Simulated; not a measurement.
## LaAlO3: biaxial strain +2.04 %, plane normal [111], relaxed out of plane

Base system: LaAlO3 in the cubic perovskite structure (space group Pm-3m, No. 221; a = 3.8124 Å). Axes: x, y, z lie along the cube axes.

The change: tensile biaxial strain of 2.04 % in the plane normal to [111], as in epitaxy on a mismatched substrate; the out-of-plane cell vector and the atoms relax.

Computed with PBE, PAW, 420 eV (no SOC). Settings: 9×9×9 k-points, 0.05 eV Fermi–Dirac smearing.

```csv
quantity,base,changed,shift
volume per atom,11.08 Å³,11.44 Å³,+0.353 Å³
shortest interatomic distance,1.906 Å,1.927 Å,+0.0204 Å
energy relative to the base (free energy F),0 meV/atom,+12 meV/atom,+12 meV/atom
band gap,3.50 eV,3.37 eV,-0.13 eV
gap character,–,"indirect, T → Γ",–
smallest direct gap,3.63 eV,3.44 eV,-0.182 eV
hole mass,–,"1.9 mₑ out of plane, 0.75 mₑ in plane (at R)",–
"valley order (the lowest conduction-band minima on the path, energy above the VBM, named in the base's zone)",Γ 3.50 eV,Γ 3.37 eV; M along [110] 3.97 eV,–
out-of-plane strain,–,-0.90 %,–
ratio −ε⊥/ε∥,–,0.44,–
mean in-plane stress (compression positive),–,-8.3 GPa,–
```

Final structure (turned so that z lies along the plane normal):

```
LaAlO3
1.0
    5.50155     0.00000     0.00000
    2.75078     4.76448     0.00000
    2.75078    -1.58816     2.18127
La Al O
1 1 3
Direct
  0.00000   0.00000   0.00000
  0.00000   0.50000   0.50000
  0.00000   0.50000   0.00000
  0.50000   0.50000   0.00000
  0.50000   0.00000   0.00000
```

Cost of the whole job for the changed cell (relaxation, final SCF and bands): very roughly 30 core-seconds.

Masses are band curvatures over ±0.01 Å⁻¹ around the edge. Stability against distortions was not tested. Many cubic perovskites are stable only at high temperature; tilts and polar distortions were not tested. Labels are those of the standard path for the cell's own space group.
